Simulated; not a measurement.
**rock-salt ScAs (0 0 1) on zinc-blende InP (0 0 1) (film strained to the substrate, started from cuts of the bulks and a machine-learned relaxation; slabs In20P24 and As20Sc20, which can lie off the formulas)**

A periodic stack without vacuum, rock-salt ScAs (0 0 1) on zinc-blende InP (0 0 1) (film strained to the substrate, started from cuts of the bulks and a machine-learned relaxation; slabs In20P24 and As20Sc20, which can lie off the formulas): substrate slab In20P24, film As20Sc20, surface cells [[2, 0], [2, 2]] and [[-3, -1], [-1, -2]], film strained by -2.8 and -2.8 %, outermost planes P/P and AsSc/AsSc as cut, which need not be the usual terminations and can put a slab off its formula.

The start was prepared with a machine-learned potential, and the result is one local minimum, with the in-plane cell held and forces under 0.04 eV/Å; the film can end far from its bulk form.

Calculation: PBE (plane waves to 420 eV, PAW). Spin–orbit coupling is left out; the runs are not spin-polarised; PBE gaps are too small against experiment. Its k-point mesh 3×3×1, Fermi–Dirac width 0.05 eV.

* **interface area**: 71.0 Å²
* **period**: 27.56 Å
* **heights between the nearest atoms of the two slabs at the two interfaces**: 1.78 and 1.83 Å
* **P–Sc contacts across the interfaces within 1.22 times the sum of covalent radii**: 14, mean 2.83 Å
* **As–P contacts across the interfaces within 1.22 times the sum of covalent radii**: 6, mean 2.37 Å
* **In–Sc contacts across the interfaces within 1.22 times the sum of covalent radii**: 2, mean 3.56 Å
* **estimate of the barrier**: withheld, since the Fermi level falls at or inside a band of the host, which a slab this thin can't settle

```xyz
84
Lattice="8.4288 0.0000 -0.0120 0.0000 8.4287 0.0133 -2.1448 3.9071 27.5726" Properties=species:S:1:pos:R:3 pbc="T T T"
In    -0.1140     8.3551     5.5819
In     4.1577     8.3916     5.5754
In    -0.0429     4.1563     5.5031
In     4.2097     4.1623     5.5227
In     6.2597     2.1036     2.4681
In     2.0527     2.0929     2.6280
In     6.2789     6.3469     2.5734
In     2.1234     6.1921     2.5215
In    -0.0531     8.3348    11.4933
In     4.1940     8.3869    11.5012
In    -0.0408     4.1438    11.5539
In     4.1435     4.1890    11.4673
In     6.2727     2.0539     8.5158
In     2.0446     2.0658     8.5285
In     6.2842     6.2372     8.5385
In     2.0648     6.2693     8.4900
In     6.5073     2.1564    14.4920
In     2.1769     1.8231    14.5932
In     6.1288     6.3438    14.5120
In     1.9558     6.1258    14.3595
P     -0.1096     2.0049     4.0608
P      4.2037     2.0441     4.0343
P     -0.0110     6.2951     4.0475
P      4.1830     6.3048     4.0650
P      2.0332     8.4395     1.0774
P      6.9737     8.3719     1.0274
P      1.5371     4.1214     1.2405
P      6.2679     4.2561     0.9663
P     -0.0655     2.0481    10.0352
P      4.1671     2.0672    10.0020
P     -0.0206     6.2264    10.0180
P      4.1648     6.2883     9.9922
P      2.0269     8.3991     7.0331
P      6.2450     8.3566     7.0835
P      2.0767     4.1525     6.9967
P      6.3016     4.1565     7.0227
P      0.1673    10.9577    15.9570
P      4.4298    10.3942    16.0112
P     -0.1349     5.9760    15.9941
P      3.8421     6.7218    16.0403
P      2.0659     8.2834    12.9550
P      6.2987     8.4414    13.0248
P      2.1028     3.9715    13.0073
P      6.2236     4.2459    12.9928
As     0.9318     4.7464    20.8572
As     5.9669     6.4641    20.7912
As    -0.7726     9.7734    20.8852
As     4.2807     3.0873    21.0179
As     2.6021     8.1066    20.9003
As     0.1362     7.3010    17.9229
As     5.2145     8.9886    17.8222
As     6.7172     3.8915    18.2341
As     3.3861     5.4743    17.9665
As     1.8503    10.5606    18.3148
As     0.9491     4.7892    26.6976
As     5.9855     6.3865    26.3132
As    -0.8284     9.8464    26.3048
As     4.1490    11.4050    26.5344
As     2.5696     8.1458    26.7113
As     0.1061     7.2555    23.6494
As     5.1233     8.9703    23.5926
As    -1.6046     3.9077    23.6910
As     3.4242     5.5873    23.7253
As     1.7803    10.6420    23.7447
Sc     0.0707     7.2467    20.8686
Sc     5.1211     8.9784    20.8816
Sc     6.8203     3.9052    20.9264
Sc     3.4449     5.6234    20.9350
Sc     1.7473    10.6492    20.9618
Sc     0.7862     4.5531    17.9698
Sc     5.9997     6.3602    18.0104
Sc    -0.6862     9.8720    18.1295
Sc     4.2829     3.0282    18.3524
Sc     2.7095     8.0935    18.1498
Sc    -0.0045     7.3422    26.4568
Sc     5.2047     8.8667    26.2963
Sc    -1.7016     3.8865    26.5731
Sc     3.5248     5.6153    26.4902
Sc     1.6013    10.6604    26.4246
Sc     0.8960     4.7301    23.6246
Sc     5.9882     6.4147    23.6132
Sc    -0.7600     9.7978    23.6300
Sc     4.3067    11.5116    23.7076
Sc     2.6230     8.1087    23.6997
```
